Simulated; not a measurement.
Start from HgSe in the zinc blende structure (space group F-43m, No. 216; a = 6.183 Å). Axes: x, y, z lie along the cube axes.

The values are results of r2SCAN (plane waves to 500 eV, PAW, no SOC), not measurements.

Perturbation: the symmetric strain tensor [-0.0289 -0.0136 0.0044; -0.0136 0.0074 0.0202; 0.0044 0.0202 -0.0096], atoms relaxed at fixed cell.

### Question
What happens to the largest internal atomic displacement, energy relative to the base and valley order?

### Answer
The largest internal atomic displacement amounts to 0.041 Å; the energy increases by 10 meV/atom; the valley order (the lowest conduction-band minima on the path, energy above the VBM, named in the base's zone) amounts to Γ 0.03 eV; L along [11-1] 1.03 eV; L along [1-11] 1.33 eV; L along [111] 1.46 eV.

With Hg present, leaving out spin-orbit coupling can change the band edges. Whether these cells are dynamically stable was not tested. The final runs are not spin-polarised.

The program is an electronic-structure code.
